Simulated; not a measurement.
PbI$_{2}$ in the CdI2 type structure (space group P-3m1, No. 164)

PbI$_{2}$ is modelled in the trigonal space group P-3m1 (No. 164), the CdI2 type structure, Pearson symbol hP3. Conventional cell: a = b = 4.5599 Å, c = 7.0539 Å, α = β = 90.00°, γ = 120.00°. Pb on 1a sees 6 I at 3.236 Å (octahedral). I on 2d is coordinated by 3 Pb at 3.236 Å (trigonal pyramidal). (Neighbours: up to the widest gap in distance over summed covalent radii, below 1.35, at either atom; cation-cation and far metal-metal contacts left out.)

Calculations: DFT with r2SCAN+rVV10, PAW potentials and a 500 eV plane-wave cutoff, no SOC. Settings: 8×8×5 k-points, 0.05 eV Fermi–Dirac smearing.

```yaml
volume_per_atom: 42.34 Å³
density: 6.03 g/cm³
band_gap: 2.58 eV, direct at A
electron_mass: 1.3 mₑ along k, 0.24 mₑ across
hole_mass: 0.61 mₑ along k, 1.0 mₑ across
total_energy: -8990.552 eV/atom (σ→0; compares only within this code and set-up)
```

Spin-orbit coupling, missing from the scalar runs, can matter with I and Pb. Masses are band curvatures over ±0.01 Å⁻¹ around the edge. Along k means along the line from Γ to the band edge. No phonon test of stability was made.
